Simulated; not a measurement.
System: CsCl-type FeAl. Method: PBEsol-D3(BJ) (plane waves, PAW).

Settings: plane-wave cutoff 520 eV, 18×18×18 k mesh, Fermi–Dirac smearing 0.05 eV, no spin polarisation, scalar-relativistic PAW data made under PBE.

Cell (relaxed at this level):

```
CELL_PARAMETERS angstrom
      2.81379     0.00000     0.00000
      0.00000     2.81379     0.00000
      0.00000     0.00000     2.81379
ATOMIC_POSITIONS crystal
  Al 0.50000 0.50000 0.50000
  Fe 0.00000 0.00000 0.00000
```

Task: Estimate the bulk modulus B0 and pressure derivative B′ of the bulk modulus that the calculation returns.

Result: 
- bulk modulus B0 = 206 GPa
- pressure derivative B′ of the bulk modulus = 4.2

The run finds no gap.

Measured, for comparison: bulk modulus 152 GPa (room temperature, no zero-point or thermal correction; as tabulated in Yamada et al. (2019), arXiv:1910.09660). Computed (rounded) less measured: bulk modulus +36 %.

Computed values are for the static lattice.

Cost on a shared machine: very roughly 40 core-seconds.
